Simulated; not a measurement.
Candidates (primitive cells; geometry: cell and atoms relaxed with PBEsol):
A. KF (Fm-3m), a = b = c = 3.7523 Å, α = β = γ = 60.00°
B. BaO (Fm-3m), a = b = c = 3.882 Å, α = β = γ = 60.00°
C. SiC (F-43m), a = b = c = 3.0807 Å, α = β = γ = 60.00°
D. SiS₂ (I-42d), a = 5.8003 Å, b = 5.8003 Å, c = 5.8003 Å, α = 123.38°, β = 123.38°, γ = 84.24°
E. Ca3PN (Pm-3m), a = b = c = 4.6627 Å, α = β = γ = 90.00°

Question: Order them by hole conductivity mass (highest first) at the level the program with PBEsol, rigid bands.

Answer: A (5.0 mₑ), D (1.26 mₑ), B (0.99 mₑ), C (0.68 mₑ), E (0.38 mₑ)

Masses are for dilute carriers at 300 K, harmonic means over directions unless an axis is named. Spin-orbit coupling is left out.

Formula and space group known from diffraction (Crystallography Open Database), not checked to be the room-temperature form: Ca3PN (Pm-3m), SiS2 (I-42d).
